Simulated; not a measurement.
**Pressure series in In3Co**

Consider In$_{3}$Co (space group P4_2/mnm, No. 136; a = 6.766 Å, c = 7.010 Å; non-magnetic).

Cell and atoms are relaxed at each pressure.

All numbers come from DFT with PBEsol, PAW potentials and a 420 eV plane-wave cutoff, spin-orbit coupling left out.

| P (GPa) | V (Å³/atom) |
|---|---|
| -2.00 | 20.563 |
| -1.00 | 20.298 |
| 0.30 | 19.988 |
| 0.70 | 19.897 |
| 1.50 | 19.724 |
| 3.00 | 19.420 |
| 5.00 | 19.054 |
| 7.50 | 18.646 |
| 10.00 | 18.283 |

Problem. Fit a third-order Birch–Murnaghan equation of state.

Solution. Least squares on P(V) = (3B₀/2)[(V₀/V)^(7/3) − (V₀/V)^(5/3)]·[1 + (3/4)(B₀′ − 4)((V₀/V)^(2/3) − 1)] gives V₀ = 20.06 Å³/atom, B₀ = 86 GPa and B₀′ = 5.0.

Load acts through the strain it causes; cell and atoms are relaxed under it. No phonon test of stability was made. No other phases were tried under pressure. Seeded moments were not kept for the base. All final runs are without spin polarisation.
